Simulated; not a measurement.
## MgO, point defects

Base system: a 24-atom supercell of MgO in the rock salt structure (space group Fm-3m, No. 225) at its relaxed geometry.

```xyz
24
Lattice="0.0000 4.2149 4.2149 4.2149 -4.2149 4.2149 4.2149 4.2149 0.0000" Properties=species:S:1:pos:R:3 pbc="T T T"
O      0.0000     0.0000     0.0000
O      2.1074     2.1074     0.0000
O      2.1074     0.0000     2.1074
O      4.2149     2.1074     2.1074
O      4.2149     0.0000     4.2149
O      6.3223     2.1074     4.2149
O      0.0000     2.1074     2.1074
O      2.1074     4.2149     2.1074
O      2.1074     2.1074     4.2149
O      4.2149     4.2149     4.2149
O      4.2149     2.1074     6.3223
O      6.3223     4.2149     6.3223
Mg     2.1074     2.1074     2.1074
Mg     4.2149     4.2149     2.1074
Mg     4.2149     2.1074     4.2149
Mg     2.1074     0.0000     4.2149
Mg     6.3223     2.1074     6.3223
Mg     4.2149     0.0000     6.3223
Mg     2.1074     4.2149     4.2149
Mg     4.2149     6.3223     4.2149
Mg     4.2149     4.2149     6.3223
Mg     2.1074    -2.1074     2.1074
Mg     6.3223     0.0000     4.2149
Mg     4.2149    -2.1074     4.2149
```

One neutral defect a cell, atoms relaxed at fixed cell.

Method: plane-wave PAW DFT at the PBEsol level (unnamed code 420 eV), without spin-orbit coupling, earlier PAW set.

```tsv
case	pressure	gap of the supercell	total moment of the cell	largest displacement of a host atom from its site in the perfect cell
perfect supercell	0.0 GPa	4.62 eV	–	–
Mg interstitial (started 1.83 Å from the nearest host atom)	24.7 GPa	0.84 eV	0.0 μB	1.08 Å
O on a Mg site (antisite)	3.1 GPa	0.53 eV	2.0 μB	0.18 Å
H interstitial (started 1.49 Å from the nearest host atom), symmetric start	5.6 GPa	zero	0.2 μB	0.20 Å
```

Perfect MgO is non-magnetic; other spin states of the defect cells were not ruled out. The cell is small, so the values are those of an ordered compound at a high defect concentration; dilute-limit values will differ. A case with no gap was solved on a k-mesh chosen for an insulator, which is coarse for it. Defects with a symmetric start kept the site's symmetry and may sit on a saddle; the others started slightly shaken. Seeded moments were not kept for Mg interstitial (started 1.83 Å from the nearest host atom) and H interstitial (started 1.49 Å from the nearest host atom). The gap of the O antisite, the only gapped case with a moment, joins edges of opposite spin (a spin-flip gap).
